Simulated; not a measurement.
## Sr(Ti,Ge)O3: Sr4TiGe3O12

A 20-atom cell of Sr(Ti,Ge)O3 started in the perovskite structure, site fractions Ti 0.250, Ge 0.750, short-range order -0.33 among the nearest mixed sites of the first mixed sublattice (0 is random, a negative value favours unlike neighbours), space group P-1 at the end.

All values below come from PBE (plane waves to 420 eV, PAW). No spin–orbit coupling; the runs are not spin-polarised; PBE gaps are too small against experiment. Its k-point mesh 4×4×3, Fermi–Dirac width 0.01 eV.

```
Property                                                                                          Value
---------------------------------------------------------  --------------------------------------------
volume per atom                                                                                11.62 Å³
O–Sr bonds (within 1.22 times the sum of covalent radii)   2.740 Å on average, from 2.637 to 2.835 (48)
Ge–Sr bonds (within 1.22 times the sum of covalent radii)  3.350 Å on average, from 3.338 to 3.371 (24)
Ge–O bonds (within 1.22 times the sum of covalent radii)   1.928 Å on average, from 1.899 to 1.956 (18)
Sr–Ti bonds (within 1.22 times the sum of covalent radii)   3.369 Å on average, from 3.368 to 3.371 (8)
PBE gap over the mesh and listed points off it                                                  1.89 eV
```

```
Sr4TiGe3O12
1.0
    3.88053     3.87206    -0.00006
   -3.87868     3.87020    -0.00101
    0.00095    -0.00107     7.73841
Sr Ti Ge O
4 1 3 12
Direct
  0.00055   0.99924   0.99617
  0.99977   0.99950   0.50270
  0.50050   0.49938   0.99613
  0.49983   0.49936   0.50274
  0.50017   0.99937   0.24944
  0.50016   0.99937   0.74944
  0.00017   0.49937   0.24943
  0.00016   0.49937   0.74943
  0.48653   0.99064   0.99452
  0.51380   0.00809   0.50435
  0.01750   0.51059   0.99716
  0.98282   0.48814   0.50171
  0.24736   0.74470   0.26079
  0.24757   0.75128   0.73554
  0.75297   0.25403   0.23808
  0.75276   0.24746   0.76333
  0.24559   0.25199   0.25192
  0.25222   0.25182   0.74637
  0.75474   0.74675   0.24695
  0.74810   0.74692   0.75250
```
